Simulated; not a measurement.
Starting geometry of a relaxation of a model of amorphous In9Ga9Zn9O38Sn, as a machine-learned potential (CHGNet) left it. It is a model cell: composition and starting density were chosen by hand, and all elements were melted together.

```
CELL_PARAMETERS angstrom
      9.42045     0.00000     0.00000
      0.00000     9.42045     0.00000
      0.00000     0.00000     9.42045
ATOMIC_POSITIONS crystal
  In 0.42023 0.56685 0.12754
  In 0.86452 0.89249 0.86327
  In 0.47117 0.87672 0.97449
  In 0.36356 0.95220 0.28453
  In 0.67521 0.44001 0.33877
  In 0.07740 0.18356 0.28199
  In 0.16146 0.08199 0.93936
  In 0.16903 0.77527 0.72484
  In 0.86730 0.54520 0.67588
  Ga 0.01438 0.55021 0.26797
  Ga 0.63813 0.12065 0.78805
  Ga 0.76076 0.94355 0.20212
  Ga 0.78058 0.12676 0.45382
  Ga 0.11975 0.79741 0.11458
  Ga 0.51458 0.61159 0.80066
  Ga 0.17456 0.51532 0.52365
  Ga 0.86491 0.22975 0.01540
  Ga 0.44494 0.67537 0.48993
  Zn 0.78534 0.60165 0.03754
  Zn 0.34580 0.04291 0.58499
  Zn 0.94323 0.79200 0.46111
  Zn 0.55314 0.34489 0.59749
  Zn 0.37913 0.29618 0.84039
  Zn 0.36148 0.32361 0.35938
  Zn 0.03665 0.15807 0.66669
  Zn 0.65047 0.88111 0.58827
  Zn 0.53222 0.18709 0.10386
  O  0.16735 0.27186 0.79569
  O  0.53722 0.62296 0.31972
  O  0.37473 0.45711 0.52222
  O  0.36887 0.74399 0.82314
  O  0.28566 0.13439 0.39455
  O  0.85346 0.12202 0.19290
  O  0.75576 0.06206 0.63991
  O  0.38510 0.09811 0.97039
  O  0.15459 0.41101 0.33523
  O  0.93793 0.10564 0.86650
  O  0.31257 0.45119 0.97141
  O  0.78100 0.92058 0.39898
  O  0.10915 0.54734 0.72458
  O  0.53879 0.42271 0.78979
  O  0.46079 0.89285 0.47998
  O  0.97898 0.57046 0.47415
  O  0.32877 0.77847 0.13806
  O  0.96815 0.18274 0.47529
  O  0.16193 0.00291 0.16595
  O  0.83885 0.47715 0.19829
  O  0.67862 0.21544 0.95565
  O  0.05576 0.27593 0.06728
  O  0.58367 0.65414 0.98985
  O  0.08124 0.59623 0.07841
  O  0.59714 0.68127 0.62811
  O  0.24798 0.70563 0.51881
  O  0.74422 0.41606 0.55219
  O  0.91869 0.77506 0.67459
  O  0.56319 0.98050 0.16804
  O  0.47339 0.16893 0.68960
  O  0.17815 0.99927 0.69445
  O  0.03668 0.75462 0.28613
  O  0.88079 0.45771 0.89273
  O  0.63879 0.92460 0.83452
  O  0.82292 0.81294 0.07028
  O  0.08790 0.85614 0.92669
  O  0.62030 0.22432 0.40205
  O  0.49001 0.36273 0.20047
  Sn 0.10434 0.44559 0.92399
```

Method: PBE, scalar-relativistic without spin-orbit coupling (plane waves to 420 eV, PAW). Sampling: the zone centre alone; Fermi-Dirac width 0.02 eV; no spin polarisation. The cell may change its shape at fixed volume.

Neighbours within In-In 3.12 Å, In-Ga 2.90 Å, In-Zn 2.90 Å, In-O 2.70 Å, In-Sn 3.09 Å, Ga-Ga 2.68 Å, Ga-Zn 2.68 Å, Ga-O 2.28 Å, Ga-Sn 2.87 Å, Zn-Zn 2.68 Å, Zn-O 2.56 Å, Zn-Sn 2.87 Å, O-O 1.58 Å, O-Sn 2.46 Å, Sn-Sn 3.06 Å count as bonded. Two cations that share two anions don't count as bonded, nor two that share one unless they lie closer than In-In 3.04 Å, In-Ga 2.82 Å, In-Zn 2.82 Å, In-Sn 3.01 Å, Ga-Ga 2.61 Å, Ga-Zn 2.61 Å, Ga-Sn 2.79 Å, Zn-Zn 2.61 Å, Zn-Sn 2.79 Å, Sn-Sn 2.97 Å.

Problem. What does the relaxation do?

Solution. The energy falls by 11 meV/atom in 13 steps, and the largest force component goes from 0.31 to 0.007 eV/Å. Self-consistency was reached. Stress components of up to 2.1 GPa stay. Mean coordination at one set of cut-offs (metal atoms count anions alone where O, N, F or Cl are present): In 5.56 to 5.67, Ga 4.44 to 4.44, Zn 4.33 to 4.44, O 3.55 to 3.61, Sn 6.00 to 6.00.

Problem. How do the atoms move (Å, apart from the cell's own change and a common shift)?

Solution. 
```json
[
 {"atom": "O60", "dx": "-0.02", "dy": "0.44", "dz": "-0.18"},
 {"atom": "In9", "dx": "-0.06", "dy": "0.11", "dz": "-0.16"},
 {"atom": "Zn23", "dx": "-0.08", "dy": "0.11", "dz": "-0.15"},
 {"atom": "Ga17", "dx": "-0.01", "dy": "-0.15", "dz": "0.11"},
 {"atom": "O31", "dx": "0.08", "dy": "0.08", "dz": "-0.12"},
 {"atom": "Zn25", "dx": "-0.08", "dy": "-0.13", "dz": "0.06"},
 {"atom": "O59", "dx": "0.14", "dy": "0.07", "dz": "0.06"},
 {"atom": "O54", "dx": "0.04", "dy": "-0.15", "dz": "-0.04"},
 {"atom": "O62", "dx": "0.14", "dy": "0.03", "dz": "0.05"},
 {"atom": "O49", "dx": "-0.09", "dy": "0.12", "dz": "0.00"},
 {"atom": "O28", "dx": "-0.13", "dy": "-0.05", "dz": "0.06"},
 {"atom": "Ga13", "dx": "-0.04", "dy": "0.05", "dz": "0.13"},
 {"atom": "O43", "dx": "-0.08", "dy": "0.08", "dz": "-0.08"},
 {"atom": "O52", "dx": "0.13", "dy": "-0.05", "dz": "0.04"},
 {"atom": "In4", "dx": "0.14", "dy": "0.01", "dz": "0.02"},
 {"atom": "O64", "dx": "-0.08", "dy": "-0.06", "dz": "-0.09"},
 {"atom": "O37", "dx": "-0.04", "dy": "-0.09", "dz": "0.08"},
 {"atom": "Zn27", "dx": "-0.08", "dy": "0.02", "dz": "-0.10"},
 {"atom": "In2", "dx": "0.03", "dy": "-0.10", "dz": "0.07"},
 {"atom": "O45", "dx": "0.02", "dy": "-0.10", "dz": "0.06"},
 {"atom": "O40", "dx": "0.00", "dy": "-0.06", "dz": "-0.10"},
 {"atom": "Sn66", "dx": "-0.11", "dy": "0.04", "dz": "-0.02"},
 {"atom": "O38", "dx": "-0.04", "dy": "0.06", "dz": "-0.09"},
 {"atom": "O35", "dx": "0.02", "dy": "-0.05", "dz": "-0.10"},
 {"atom": "O63", "dx": "0.07", "dy": "-0.08", "dz": "0.01"},
 {"atom": "O47", "dx": "-0.08", "dy": "0.06", "dz": "0.01"},
 {"atom": "O55", "dx": "-0.05", "dy": "0.08", "dz": "-0.03"},
 {"atom": "Zn24", "dx": "0.08", "dy": "-0.06", "dz": "-0.03"},
 {"atom": "Zn20", "dx": "-0.06", "dy": "-0.07", "dz": "0.02"},
 {"atom": "Zn26", "dx": "0.09", "dy": "-0.04", "dz": "0.01"},
 {"atom": "O46", "dx": "0.02", "dy": "0.08", "dz": "-0.04"},
 {"atom": "In6", "dx": "-0.02", "dy": "-0.01", "dz": "0.09"},
 {"atom": "Zn21", "dx": "0.06", "dy": "0.06", "dz": "-0.01"},
 {"atom": "O36", "dx": "-0.06", "dy": "-0.05", "dz": "0.05"},
 {"atom": "O42", "dx": "0.01", "dy": "-0.08", "dz": "0.03"},
 {"atom": "O30", "dx": "0.07", "dy": "-0.02", "dz": "-0.04"},
 {"atom": "O58", "dx": "-0.01", "dy": "-0.08", "dz": "-0.01"},
 {"atom": "O51", "dx": "0.00", "dy": "-0.01", "dz": "0.08"},
 {"atom": "O48", "dx": "-0.03", "dy": "0.06", "dz": "0.03"},
 {"atom": "O34", "dx": "-0.04", "dy": "0.04", "dz": "0.05"},
 {"atom": "Ga11", "dx": "-0.05", "dy": "-0.03", "dz": "0.05"},
 {"atom": "Ga12", "dx": "0.04", "dy": "0.00", "dz": "0.06"},
 {"atom": "In5", "dx": "0.01", "dy": "-0.07", "dz": "-0.01"},
 {"atom": "O65", "dx": "-0.06", "dy": "0.00", "dz": "-0.03"},
 {"atom": "Ga15", "dx": "0.06", "dy": "0.02", "dz": "-0.02"},
 {"atom": "Ga18", "dx": "0.01", "dy": "-0.06", "dz": "0.03"},
 {"atom": "O29", "dx": "-0.02", "dy": "-0.03", "dz": "0.05"},
 {"atom": "O32", "dx": "0.04", "dy": "-0.02", "dz": "0.04"},
 {"atom": "O53", "dx": "-0.01", "dy": "-0.04", "dz": "0.04"},
 {"atom": "In8", "dx": "-0.01", "dy": "-0.06", "dz": "0.00"},
 {"atom": "O61", "dx": "0.03", "dy": "-0.02", "dz": "0.04"},
 {"atom": "O33", "dx": "0.03", "dy": "0.01", "dz": "0.05"},
 {"atom": "Ga14", "dx": "-0.02", "dy": "0.03", "dz": "0.04"},
 {"atom": "O56", "dx": "0.03", "dy": "0.04", "dz": "-0.02"},
 {"atom": "O57", "dx": "-0.05", "dy": "0.00", "dz": "0.00"},
 {"atom": "In7", "dx": "0.00", "dy": "0.01", "dz": "0.05"},
 {"atom": "Zn22", "dx": "0.02", "dy": "-0.04", "dz": "0.00"},
 {"atom": "Ga10", "dx": "-0.02", "dy": "0.04", "dz": "-0.01"},
 {"atom": "In1", "dx": "0.02", "dy": "0.01", "dz": "-0.04"},
 {"atom": "O41", "dx": "0.00", "dy": "0.01", "dz": "-0.04"},
 {"atom": "In3", "dx": "0.04", "dy": "-0.01", "dz": "0.01"},
 {"atom": "O39", "dx": "0.01", "dy": "0.04", "dz": "0.02"},
 {"atom": "O44", "dx": "0.03", "dy": "0.02", "dz": "-0.01"},
 {"atom": "Zn19", "dx": "0.02", "dy": "0.02", "dz": "0.00"},
 {"atom": "O50", "dx": "-0.01", "dy": "0.01", "dz": "0.02"},
 {"atom": "Ga16", "dx": "-0.01", "dy": "-0.01", "dz": "-0.01"}
]
```
